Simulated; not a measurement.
Checking a run of the unnamed code on LiSn (P2/m, 6 atoms in the cell). The aim is a self-consistent single point with DFT, PBEsol, plane waves, default PAW files made with PBE.

The input file:

Unnamed-code input:
```yaml
# LiSn
crystal:
  lattice:
    - [5.180870, 0.000000, 0.000000]
    - [0.000000, 3.138530, 0.000000]
    - [-2.100329, 0.000000, 7.558531]
  atoms:
    - { symbol: Li, position: [0.729320, 0.500000, 0.674170] }
    - { symbol: Li, position: [0.270680, 0.500000, 0.325830] }
    - { symbol: Li, position: [0.500000, 0.500000, 0.000000] }
    - { symbol: Sn, position: [0.764940, 0.000000, 0.339080] }
    - { symbol: Sn, position: [0.235060, 0.000000, 0.660920] }
    - { symbol: Sn, position: [0.000000, 0.000000, 0.000000] }
basis:
  ecutwfc: 170.0 eV
kpoints:
  mp_grid: { grid: [5, 7, 3], shift: [0.5, 0.5, 0.5] }
hamiltonian:
  xc: pbesol
  pseudopotentials: { kind: paw }
scf:
  occupations: { method: cold, width: 0.1 eV }
output:
  forces: true
  eigenvalues: true
  stress: true
```

Output (repeated stretches shortened):

```
WARN basis.ecutwfc = 170 eV is below the records' recommended cutoff, and the density's cutoff is lower with it unless basis.ecutrho_ratio is high enough to …
WARN dft: RAYON_NUM_THREADS=1 ignored (pool sized by the plan → 1); use --threads N
Pseudopotentials: kind: paw
Pseudopotential: Li, paw, valence charge 3
Pseudopotential: Sn, paw, valence charge 14
Crystal: 6 atoms, lattice volume = 122.904 Å³
Basis set: ecut = 170 eV, 631 PW (Γ), exchange–correlation on 48×30×72 points (8 copies of the dense FFT grid, shifted against one another)
Bands: 32, of which v1, the nominal top of the filled ones, is band 26 counted from 1 (25 counted from 0)
Symmetry: 4 space group operations
Space group: P2/m (ITA 10), of the structure as read, at distance tolerance 5.0e-5 Å
k-points: 32 of 105
PAW frozen core: Sn, regenerated for the run's functional, and the local potential with it
Initial density: superposition of atomic densities (neutral atoms: chi_scale 0, normalization atom), corrected by the library's trained network
Initial wavefunctions: pseudopotential atomic-orbital guess
Eigensolver: davidson
Functional: x = pbesol(κ = 0.804, μ = 0.12345679012345678), c = pbesol(β = 0.046)
SCF iter   1: F=—  HF=-18410.757083 eV  |F-HF|=—  |Δ(HF+E_count)|=         —  Δρ=1.07e-1  dr2=7.40e0  ethr=1.77e-3  ⟨swp⟩=7.4  Hψ=4550  notcnv=0
all-band conjugate gradients solve this SCF's bands
preconditioner: auto → Kerker (q_TF=auto, 2.356 Å⁻¹)
SCF iter   2: F=—  HF=-18405.476143 eV  |F-HF|=—  |Δ(HF+E_count)|=    5.28e0  S|Δr|=    0.00e0  Δρ=4.60e-2  dr2=1.19e0  ethr=1.77e-3  ⟨swp⟩=3.0  Hψ=2292  notcnv=0  defer=45
   [... lines left out ...]
SCF iter   6: F=—  HF=-18404.676202 eV  |F-HF|=—  |Δ(HF+E_count)|=   2.16e-4  S|Δr|=    0.00e0  Δρ=3.58e-5  dr2=5.74e-6  ethr=1.00e-7  ⟨swp⟩=3.0  Hψ=1850  notcnv=0  defer=45
SCF iter   7: F=—  HF=-18404.676201 eV  |F-HF|=—  |Δ(HF+E_count)|=   1.37e-6  S|Δr|=    0.00e0  Δρ=1.02e-5  dr2=5.53e-7  ethr=1.13e-8  ⟨swp⟩=2.0  Hψ=1122  notcnv=0  defer=45
SCF iter   8: F=-18404.676201 eV  HF=-18404.676201 eV  |F-HF|=3.14e-8  |Δ(HF+E_count)|=   1.35e-7  S|Δr|=    0.00e0  Δρ=2.67e-6  dr2=3.84e-8  ethr=1.96e-10  ⟨swp⟩=9.5  Hψ=4039  notcnv=0
SCF 1 converged in 8 iterations: F = -18404.676201 eV  dr2 = 3.84e-8
Stability not checked (fill_not_monotonic)
Free energy (F): -18404.676201 eV
Internal energy: -18404.675235 eV  (E = F + TS)
E sigma→0 (E₀):  -18404.675879 eV
Entropy (-TS):   -0.000966 eV (-0.161 meV/atom)
Fermi energy:    8.016061 eV
--- Forces (eV/Å), atoms counted from 1 ---
  atom   1  Li     0.03246688     0.00000000    -0.09490129
  atom   2  Li    -0.03246688     0.00000000     0.09490129
  atom   3  Li     0.00000000     0.00000000     0.00000000
   [... lines left out ...]
  atom   6  Sn     0.00000000     0.00000000     0.00000000
--- Stress (GPa, compression-positive) ---
       -1.663152       0.000000       1.176689
        0.000000      -6.125681       0.000000
        1.176689       0.000000      -2.409968
  P = ⅓ Tr σ = -3.3996 GPa (-33.996 kbar)
  The stress holds the Pulay correction. Without it, at fixed plane waves, as pw.x and ABINIT print it: P = -335.7957 GPa
```

Q: Is this run sound? If not, what is wrong?

A: The run is not sound. The fault is a basis or grid far too coarse for these potentials. Far below the cutoff that the potentials were made for, the basis cannot represent the orbitals near the nuclei, and energies, forces and above all the stress go wrong. To fix it, restore the cutoff that the potentials need and check convergence. The run converged in 8 iterations without an error; against the sound input the free energy goes up by 9.30 eV/atom, the pressure goes from -0.61 to -3.40 GPa and the largest force goes from 0.120 to 0.171 eV/Å. At a fixed set of plane waves, without the program's Pulay estimate, the pressure is -335.80 GPa against -0.63 GPa.

The sound input it was made from differs as follows (other fixes are possible):
```diff
-  ecutwfc: 170.0 eV
+  ecutwfc: 420.0 eV
```

With that input, the run converged in 7 iterations: free energy E − TS (on the zero of these files) -18460.4810 eV; Fermi level (on the code's own zero) 7.95 eV; pressure -0.61 GPa; largest force (vector length) 0.120 eV/Å (DFT, PBEsol, plane waves, default PAW files made with PBE).

On the sound input: the starting cell comes from a database of computed structures (which also holds hypothetical and non-ambient phases and stackings), without a prior relaxation at this level. The unnamed code's pressure includes its estimate of the finite-basis (Pulay) stress.
